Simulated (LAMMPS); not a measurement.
Consider a straight 1/2<111> edge dislocation in V (bcc), in a cylinder of radius 70 Å (8147 atoms, line period 7.45 Å) whose rim holds the anisotropic elastic field (0 K).

Computed with classical force field (static), pair style meam, file library.meam (library.meam-V), run in LAMMPS.

Burgers vector length 2.633 Å; K = 73.9 GPa from anisotropic elasticity (160.2 GPa = 1 eV/Å³).

```csv
r (Å),energy within r (eV/Å)
3.000,0.1276
3.380,0.1676
3.800,0.1798
4.280,0.2255
4.820,0.2515
5.430,0.2742
6.120,0.3121
6.890,0.3472
7.750,0.3787
8.730,0.4109
9.830,0.4432
11.07,0.4675
12.47,0.5015
14.04,0.5307
15.81,0.5607
17.80,0.5895
20.04,0.6182
22.57,0.6473
25.41,0.6782
28.61,0.7067
32.22,0.7365
36.28,0.7666
40.85,0.7963
46.00,0.8262
```

**Question.** What do the data give for the core energy at radius b?

**Answer.** Take K b²/(4π) ln(r/b) off the energy at the three largest radii and average. core energy at radius b: 0.10 eV/Å.

Caution: the potential MEAM library.meam-V is a first-neighbour MEAM set with a 4 Å cutoff, used here without a parameter file and away from the static properties it was fitted to.
